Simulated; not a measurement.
Step 1 of the relaxation of Al vacancy + Rh on the Al site in fcc Al, charge 0: positions (Å) and forces (eV/Å). Level of theory: PBE, PAW (plane waves to 420 eV). 4×4×4 shifted k-points, no spin polarisation. The relaxation began from host sites. No random moves were made, so the site's symmetry is held.

```
107
Lattice="12.1259 0.0000 0.0000 0.0000 12.1259 0.0000 0.0000 0.0000 12.1259" Properties=species:S:1:pos:R:3:forces:R:3 pbc="T T T"
Rh     0.0000     2.0210     2.0210    0.0000    0.4098    0.4098
Al     2.0210     0.0000     2.0210   -0.5377    0.3221   -0.2043
Al     2.0210     2.0210     0.0000   -0.5377   -0.2043    0.3221
Al     0.0000     0.0000     4.0420    0.0000    0.3215   -0.3735
Al     0.0000     2.0210     6.0629    0.0000    0.0023    0.0865
Al     2.0210     0.0000     6.0629   -0.0308    0.0409   -0.0513
Al     2.0210     2.0210     4.0420   -0.3091   -0.0103   -0.3353
Al     0.0000     0.0000     8.0839    0.0000    0.0060    0.0163
Al     0.0000     2.0210    10.1049    0.0000   -0.1477    0.1129
Al     2.0210     0.0000    10.1049   -0.1800    0.0164    0.1777
Al     2.0210     2.0210     8.0839   -0.0076    0.0030   -0.0418
Al     0.0000     4.0420     0.0000    0.0000   -0.3735    0.3215
Al     0.0000     6.0629     2.0210    0.0000    0.0865    0.0023
Al     2.0210     4.0420     2.0210   -0.3091   -0.3353   -0.0103
Al     2.0210     6.0629     0.0000   -0.0308   -0.0513    0.0409
Al     0.0000     4.0420     4.0420    0.0000   -0.3428   -0.3428
Al     0.0000     6.0629     6.0629    0.0000    0.0195    0.0195
Al     2.0210     4.0420     6.0629   -0.0431   -0.0438   -0.0431
Al     2.0210     6.0629     4.0420   -0.0431   -0.0431   -0.0438
Al     0.0000     4.0420     8.0839    0.0000   -0.0386   -0.0049
Al     0.0000     6.0629    10.1049    0.0000    0.0278   -0.0183
Al     2.0210     4.0420    10.1049   -0.0365   -0.0241    0.0495
Al     2.0210     6.0629     8.0839    0.0103    0.0100    0.0049
Al     0.0000     8.0839     0.0000    0.0000    0.0163    0.0060
Al     0.0000    10.1049     2.0210    0.0000    0.1129   -0.1477
Al     2.0210     8.0839     2.0210   -0.0076   -0.0418    0.0030
Al     2.0210    10.1049     0.0000   -0.1800    0.1777    0.0164
Al     0.0000     8.0839     4.0420    0.0000   -0.0049   -0.0386
Al     0.0000    10.1049     6.0629    0.0000   -0.0183    0.0278
Al     2.0210     8.0839     6.0629    0.0103    0.0049    0.0100
Al     2.0210    10.1049     4.0420   -0.0365    0.0495   -0.0241
Al     0.0000     8.0839     8.0839    0.0000    0.0121    0.0121
Al     0.0000    10.1049    10.1049    0.0000    0.1700    0.1700
Al     2.0210     8.0839    10.1049    0.0130   -0.0179   -0.0065
Al     2.0210    10.1049     8.0839    0.0130   -0.0065   -0.0179
Al     4.0420     0.0000     0.0000   -0.0620    0.0326    0.0326
Al     4.0420     2.0210     2.0210    0.1008    0.0112    0.0112
Al     6.0629     0.0000     2.0210    0.0000    0.0202   -0.0047
Al     6.0629     2.0210     0.0000    0.0000   -0.0047    0.0202
Al     4.0420     0.0000     4.0420   -0.0671    0.0456   -0.0581
Al     4.0420     2.0210     6.0629    0.0071   -0.0053    0.0290
Al     6.0629     0.0000     6.0629    0.0000   -0.0201    0.0070
Al     6.0629     2.0210     4.0420    0.0000   -0.0075   -0.0329
Al     4.0420     0.0000     8.0839   -0.0138   -0.0116    0.0212
Al     4.0420     2.0210    10.1049    0.0347    0.0002   -0.0153
Al     6.0629     0.0000    10.1049    0.0000   -0.0091   -0.0136
Al     6.0629     2.0210     8.0839    0.0000   -0.0089    0.0016
Al     4.0420     4.0420     0.0000   -0.0671   -0.0581    0.0456
Al     4.0420     6.0629     2.0210    0.0071    0.0290   -0.0053
Al     6.0629     4.0420     2.0210    0.0000   -0.0329   -0.0075
Al     6.0629     6.0629     0.0000    0.0000    0.0070   -0.0201
Al     4.0420     4.0420     4.0420   -0.0505   -0.0411   -0.0411
Al     4.0420     6.0629     6.0629   -0.0431   -0.0224   -0.0224
Al     6.0629     4.0420     6.0629    0.0000   -0.0096    0.0090
Al     6.0629     6.0629     4.0420    0.0000    0.0090   -0.0096
Al     4.0420     4.0420     8.0839    0.0125    0.0153   -0.0020
Al     4.0420     6.0629    10.1049   -0.0327   -0.0201    0.0326
Al     6.0629     4.0420    10.1049    0.0000    0.0062   -0.0011
Al     6.0629     6.0629     8.0839    0.0000   -0.0099    0.0250
Al     4.0420     8.0839     0.0000   -0.0138    0.0212   -0.0116
Al     4.0420    10.1049     2.0210    0.0347   -0.0153    0.0002
Al     6.0629     8.0839     2.0210    0.0000    0.0016   -0.0089
Al     6.0629    10.1049     0.0000    0.0000   -0.0136   -0.0091
Al     4.0420     8.0839     4.0420    0.0125   -0.0020    0.0153
Al     4.0420    10.1049     6.0629   -0.0327    0.0326   -0.0201
Al     6.0629     8.0839     6.0629    0.0000    0.0250   -0.0099
Al     6.0629    10.1049     4.0420    0.0000   -0.0011    0.0062
Al     4.0420     8.0839     8.0839   -0.0130   -0.0028   -0.0028
Al     4.0420    10.1049    10.1049    0.0110    0.0178    0.0178
Al     6.0629     8.0839    10.1049    0.0000    0.0161    0.0280
Al     6.0629    10.1049     8.0839    0.0000    0.0280    0.0161
Al     8.0839     0.0000     0.0000    0.0620    0.0326    0.0326
Al     8.0839     2.0210     2.0210   -0.1008    0.0112    0.0112
Al    10.1049     0.0000     2.0210    0.5377    0.3221   -0.2043
Al    10.1049     2.0210     0.0000    0.5377   -0.2043    0.3221
Al     8.0839     0.0000     4.0420    0.0671    0.0456   -0.0581
Al     8.0839     2.0210     6.0629   -0.0071   -0.0053    0.0290
Al    10.1049     0.0000     6.0629    0.0308    0.0409   -0.0513
Al    10.1049     2.0210     4.0420    0.3091   -0.0103   -0.3353
Al     8.0839     0.0000     8.0839    0.0138   -0.0116    0.0212
Al     8.0839     2.0210    10.1049   -0.0347    0.0002   -0.0153
Al    10.1049     0.0000    10.1049    0.1800    0.0164    0.1777
Al    10.1049     2.0210     8.0839    0.0076    0.0030   -0.0418
Al     8.0839     4.0420     0.0000    0.0671   -0.0581    0.0456
Al     8.0839     6.0629     2.0210   -0.0071    0.0290   -0.0053
Al    10.1049     4.0420     2.0210    0.3091   -0.3353   -0.0103
Al    10.1049     6.0629     0.0000    0.0308   -0.0513    0.0409
Al     8.0839     4.0420     4.0420    0.0505   -0.0411   -0.0411
Al     8.0839     6.0629     6.0629    0.0431   -0.0224   -0.0224
Al    10.1049     4.0420     6.0629    0.0431   -0.0438   -0.0431
Al    10.1049     6.0629     4.0420    0.0431   -0.0431   -0.0438
Al     8.0839     4.0420     8.0839   -0.0125    0.0153   -0.0020
Al     8.0839     6.0629    10.1049    0.0327   -0.0201    0.0326
Al    10.1049     4.0420    10.1049    0.0365   -0.0241    0.0495
Al    10.1049     6.0629     8.0839   -0.0103    0.0100    0.0049
Al     8.0839     8.0839     0.0000    0.0138    0.0212   -0.0116
Al     8.0839    10.1049     2.0210   -0.0347   -0.0153    0.0002
Al    10.1049     8.0839     2.0210    0.0076   -0.0418    0.0030
Al    10.1049    10.1049     0.0000    0.1800    0.1777    0.0164
Al     8.0839     8.0839     4.0420   -0.0125   -0.0020    0.0153
Al     8.0839    10.1049     6.0629    0.0327    0.0326   -0.0201
Al    10.1049     8.0839     6.0629   -0.0103    0.0049    0.0100
Al    10.1049    10.1049     4.0420    0.0365    0.0495   -0.0241
Al     8.0839     8.0839     8.0839    0.0130   -0.0028   -0.0028
Al     8.0839    10.1049    10.1049   -0.0110    0.0178    0.0178
Al    10.1049     8.0839    10.1049   -0.0130   -0.0179   -0.0065
Al    10.1049    10.1049     8.0839   -0.0130   -0.0065   -0.0179
```

The cell's energy here lies 0.51 eV above the relaxed end, reached after 5 steps.
